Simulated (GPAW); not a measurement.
Input and output of a self-consistent single point for the (001) slab of MgMo3 (cut from a parent of space group no. 225; 8 atoms in the cell) (GPAW).

Level of theory: PBE, GPAW PAW datasets PBE (gpaw-data 1.0.1) (plane waves; GPAW).

The change in words: lattice scaled in the plane by 0.98. Reference geometry:
```
MgMo3
1.0
    4.50924     0.00000     0.00000
   -4.50924     4.50924     0.00000
    0.00000     0.00000    14.78280
Mg Mo
2 6
Cartesian
  0.00000   0.00000   9.78280
 -2.25462   2.25462   6.59430
  2.25462   0.00000   8.18850
  0.00000   2.25462   8.18850
 -2.25462   2.25462   9.78280
  0.00000   2.25462   5.00000
  2.25462   0.00000   5.00000
  0.00000   0.00000   6.59430
```

Reference input (self-consistent single point, DFT PBE, plane waves, GPAW PAW datasets PBE (gpaw-data 1.0.1)): mode = pw; ecut = 850 eV; xc = PBE; kpts = 5 5 1; mesh shift (steps) = 0 0 0; occupations.name = fermi-dirac; occupations.width = 0.136 eV; nbands = -12; convergence.forces = 0.001 eV/Å; symmetry.symmorphic = false; symmetry.tolerance = 0.0005; maxiter = 100. This run's input differs from it in these lines:

```diff
@@ -5,4 +5,4 @@
 atoms = Atoms(['Mg', 'Mg', 'Mo', 'Mo', 'Mo', 'Mo', 'Mo', 'Mo'],
-              cell=[[4.509241, 0.000000, 0.000000],
-                    [-4.509241, 4.509241, 0.000000],
+              cell=[[4.419056, 0.000000, 0.000000],
+                    [-4.419056, 4.419056, 0.000000],
                     [0.000000, 0.000000, 14.782800]],
```

The program printed (abridged):

```
     iter     time        total  log10-change:
                         energy   eigst   dens  force
iter:   1 --:--:--   -69.056010
iter:   2 --:--:--   -66.868133   -0.23  -1.11
iter:   3 --:--:--   -65.859251   -0.81  -1.19
iter:   4 --:--:--   -64.320412   -0.99  -1.23
iter:   5 --:--:--   -62.353687   -0.31  -1.32
iter:   6 --:--:--   -62.815500   -0.69  -1.70
iter:   7 --:--:--   -62.245369   -1.64  -1.71
iter:   8 --:--:--   -62.221033   -1.90  -1.91
iter:   9 --:--:--   -62.224875c  -2.63  -2.09
iter:  10 --:--:--   -62.229025c  -2.56  -2.14
iter:  11 --:--:--   -62.176464   -2.28  -2.22
iter:  12 --:--:--   -62.174914   -2.52  -2.43
   [... lines left out ...]
iter:  22 --:--:--   -62.171545c  -5.72  -3.88
iter:  23 --:--:--   -62.171447c  -6.05  -3.97
iter:  24 --:--:--   -62.171476c  -6.09  -4.08c
iter:  25 --:--:--   -62.171460c  -6.58  -4.19c
iter:  26 --:--:--   -62.171477c  -6.72  -4.22c
iter:  27 --:--:--   -62.171471c  -6.98  -4.32c
iter:  28 --:--:--   -62.171441c  -6.54  -4.38c
iter:  29 --:--:--   -62.171445c  -7.02  -4.43c
iter:  30 --:--:--   -62.171452c  -7.91c -4.50c
iter:  31 --:--:--   -62.171440c  -7.87c -4.51c -2.85
iter:  32 --:--:--   -62.171452c  -7.18  -4.58c
iter:  33 --:--:--   -62.171459c  -7.69c -4.80c -2.33
iter:  34 --:--:--   -62.171459c  -8.34c -4.93c -3.51c
Converged after 34 iterations.

Dipole moment: (0.000000, -0.000000, 0.172728) |e|*Ang

Energy contributions relative to reference atoms: (reference = -671703.725566)

Kinetic:        -97.940512
Potential:      +69.702249
External:        +0.000000
XC:             -31.792595
Entropy (-ST):   -0.578454
Local:           -1.851375
SIC:             +0.000000
--------------------------
Free energy:    -62.460685
Extrapolated:   -62.171459

Showing only first 2 kpts
 Kpt  Band  Eigenvalues  Occupancy
  0    50      2.92506    0.84526
  0    51      2.92506    0.84526
  0    52      3.14621    0.25172
  0    53      3.83925    0.00176

  1    50      2.61040    1.76195
  1    51      2.84121    1.15111
  1    52      2.92264    0.85397
  1    53      3.18433    0.19623

Fermi level: 2.88263

No gap
   [... lines left out ...]
  2 Mo    0.00000    0.00000    0.94112
  3 Mo    0.00000    0.00000    0.94112
  4 Mo   -0.00000   -0.00000   -3.12624
  5 Mo   -0.00000    0.00000    0.15279
  6 Mo    0.00000    0.00000    0.15279
  7 Mo    0.00000   -0.00000   -0.55084

Stress tensor:
     0.025369    -0.000000     0.000000
    -0.000000     0.025369     0.000000
     0.000000     0.000000     0.009234
Stress (GPa, Voigt): [ 4.0646  4.0646  1.4794  0.      0.     -0.    ]
```

The run converged in 34 iterations. GPAW prints stress with tension positive. Against the reference run the free energy falls by 50.1 meV/atom and the largest force goes from 3.476 to 3.126 eV/Å. The full log also holds: “site-packages/gpaw/utilities/gpts.py:44: UserWarning: Initial realspace grid (30,45,100) inconsistent with symmetries.”.

The starting cell comes from a database of computed structures (which also holds hypothetical and non-ambient phases and stackings), without a prior relaxation at this level. The slab is cut from that crystal, and its faces are unrelaxed. For this run, on top of that: lattice scaled in the plane by 0.98. Spin polarisation is off. The two faces of this cut differ, and no dipole correction was used. Forces in this geometry exceed 1 eV/Å.

Cost on one core of a shared machine: roughly 8 min.
